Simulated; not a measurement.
Consider a 32-atom cell of (Ru,Mo) built as hexagonal close-packed, which a pre-relaxation with a learned potential turned into a distorted body-centred cubic arrangement (the start below), site fractions Ru 0.250, Mo 0.750, short-range order 0.00 among the nearest sites of the hexagonal close-packed cell as built (0 is random, a negative value favours unlike neighbours), space group P1 at the end. Its start:

```
CELL_PARAMETERS angstrom
      1.98169    -7.86787    -4.46469
     -1.98494     7.86014    -4.45631
      6.55885     1.98206     4.46803
ATOMIC_POSITIONS crystal
  Mo 0.56256 0.41063 0.21941
  Ru 0.31405 0.53236 0.09472
  Mo 0.81150 0.03151 0.09397
  Mo 0.30570 0.02341 0.59400
  Ru 0.55796 0.65206 0.46914
  Mo 0.06288 0.15723 0.46693
  Mo 0.31447 0.78001 0.34721
  Mo 0.81527 0.28586 0.34791
  Mo 0.06220 0.90476 0.21873
  Mo 0.56124 0.15642 0.96981
  Mo 0.30727 0.27933 0.83958
  Mo 0.56761 0.90721 0.72123
  Ru 0.05767 0.40062 0.71627
  Mo 0.82130 0.54270 0.59562
  Mo 0.06247 0.65690 0.96652
  Ru 0.81141 0.77961 0.84723
  Mo 0.43871 0.09545 0.28353
  Mo 0.18767 0.21894 0.15630
  Mo 0.68852 0.71749 0.15828
  Ru 0.18910 0.71986 0.65583
  Mo 0.44190 0.34821 0.53435
  Ru 0.93892 0.84565 0.53084
  Mo 0.18688 0.47151 0.40585
  Mo 0.68693 0.96426 0.40491
  Ru 0.93427 0.58857 0.27293
  Mo 0.42987 0.83895 0.02607
  Ru 0.19400 0.97618 0.91482
  Mo 0.43500 0.59471 0.78060
  Mo 0.93894 0.08892 0.77995
  Mo 0.68735 0.21798 0.65488
  Mo 0.94001 0.34518 0.02802
  Mo 0.68637 0.46750 0.90457
```

The numbers are results of PBE (plane waves to 420 eV, PAW), not measurements. Scalar-relativistic, without spin–orbit coupling; the runs are not spin-polarised. Its k-point mesh 5×5×5, Fermi–Dirac width 0.05 eV.

Question: Predict the alloy's volume and bond lengths.

Answer: The volume per atom is 15.39 Å³, the Mo–Mo bonds (within 1.22 times the sum of covalent radii) comes out as 2.895 Å on average, from 2.643 to 3.285 (124) and the Mo–Ru bonds (within 1.22 times the sum of covalent radii) is 2.897 Å on average, from 2.582 to 3.386 (88). The Ru–Ru bonds (within 1.22 times the sum of covalent radii) is 2.931 Å on average, from 2.738 to 3.477 (12). These bonds take in both the first and the second neighbour shell of the distorted body-centred cubic arrangement. The check for the hexagonal close-packed type is not passed: over a tenth of the atoms count other neighbours than the ideal type within 1.2 times their shortest bond (scaled by covalent radii), so no mixing enthalpy is given.
